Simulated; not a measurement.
Base system: Ag in the fcc (Cu type) structure (space group Fm-3m, No. 225; a = 4.054 Å).

Calculations: plane-wave PAW DFT at the PBEsol level (unnamed code 420 eV), no SOC.

Base values:

The volume per atom is 16.66 Å³.

Now apply this change: every Ag is replaced by Ru, then cell and atoms are relaxed.

Task: Estimate the effect on the volume per atom.

Result: The volume per atom drops by 3.28 Å³ to 13.38 Å³.

Stability against distortions was not tested. All final runs are without spin polarisation. This is not the structure that Ru has at room temperature and ambient pressure.
